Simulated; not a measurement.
**F on the unreconstructed (001) (indexed on the two-atom tetragonal cell) surface of TiAl (top plane Al), one in a 2x2 cell, started at the site 'top Al'**

Calculation: PBE (plane waves to 420 eV, PAW).

Slab: 21 atoms, 7.9 Å thick at the start under the adsorbate (thin: gaps and levels are the slab's own); k 5x5x1, smearing 0.1 eV, dipole-corrected; 8 atoms held, the rest relaxed; symmetry of the start imposed; no spin, no spin-orbit, no U, no dispersion correction.

```yaml
adsorption energy against ½ F2(g): -4.43 eV
work_function_of_the_top_face: 5.10 eV
change_of_the_work_function: 0.96 eV
shift_of_the_top_vacuum_level_against_the_same_slab_when_clean: 1.00 eV
energy_released_by_relaxation: 0.17 eV
height_of_the_binding_atom_over_the_top_host_atoms: 1.840 Å
nearest_host_atoms_of_the_binding_atom: Al at 1.71 Å, Al at 3.40 Å, Al at 3.40 Å
host_atoms_bonded_to_the_adsorbate_at_the_end: Al
largest_move_of_a_host_atom: 0.12 Å
cost: very roughly 90 core-seconds
```

More negative is more strongly bound.
